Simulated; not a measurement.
## Response to strain in VIr3

The parent structure is VIr$_{3}$ (space group P6_3/mmc, No. 194; a = 5.402 Å, c = 4.310 Å; a cell from a computed database, its experimental status unchecked). Axes: x lies along a and z along c of the hexagonal cell.

Strains are applied to the cell and any free atomic positions relax; under biaxial strain the out-of-plane vector relaxes too; under stress the whole cell relaxes.

Computed with an electronic-structure code, PBEsol, PAW, cutoff 420 eV, no SOC.

Notes on the quantities. pressure: mean of the normal stresses, compression positive; energy relative to the base: free energy F.

| variant | pressure | shortest interatomic distance | energy relative to the base |
|---|---|---|---|
| base | 0.0 GPa | 2.656 Å | 0 meV/atom |
| biaxial strain −4.14 %, plane normal [001], relaxed out of plane | 27.2 GPa | 2.585 Å | – |
| isotropic strain −0.89 % | 10.1 GPa | 2.631 Å | +11 meV/atom |
| uniaxial stress, 2 GPa tension along x | – | 2.654 Å | +0.3 meV/atom |
| tensor shear ε_xy = +2.68 % | 1.0 GPa | 2.632 Å | +28 meV/atom |

Without a gap, meshes like the base's 10×10×11 leave anisotropic stresses uncertain by several tenths of a GPa, and small strain energies with them. Stability under load was not tested beyond the relaxation. Seeded moments were not kept for the base. The final runs are not spin-polarised.
